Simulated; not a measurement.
ZnSe under load (space group I-4m2), PBEsol with spin-orbit coupling, rigid bands. Condition of this run: uniaxial stress zz = -1 GPa (compression positive) (the target of the relaxation). Band gap 1.06 eV, N_c = 7.28e17 cm⁻³ and N_v = 1.01e19 cm⁻³ at 300 K, conductivity masses along x (a = (0.00, 2.80, 2.87) Å; b = (2.80, 0.00, 2.87) Å; c = (2.80, 2.80, 0.00) Å) of 0.0979 mₑ (electrons) and 0.569 mₑ (holes). Take k_BT = 0.02585 eV.

**Question.** Find the intrinsic carrier density and the intrinsic Fermi level.

**Answer.** n_i = √(N_c N_v) exp(−E_g/2k_BT) = 2.71e18 × exp(−20.50) = 3.4e9 cm⁻³. The level lies (k_BT/2) ln(N_v/N_c) = 34 meV from mid-gap (positive towards the conduction band). Each 0.1 eV added to the gap lowers n_i by a factor of 6.9.

**Question.** What built-in voltage has an abrupt junction with N_A = 1e16 and N_D = 1e17 cm⁻³, all dopants ionised?

**Answer.** V_bi = E_g/e − (k_BT/e) ln(N_c N_v/(N_A N_D)) = 1.06 − 0.02585 × 8.90 = 0.83 V, for the computed gap.

**Question.** What thermal injection velocity √(2k_BT/πm) limits a ballistic channel along the direction named?

**Answer.** 1.72e7 cm/s for electrons and 7.13e6 cm/s for holes, a ratio of √(m_h/m_e) = 2.41, for dilute carriers.

Rigid bands with the computed gap; masses take one relaxation time for all states.
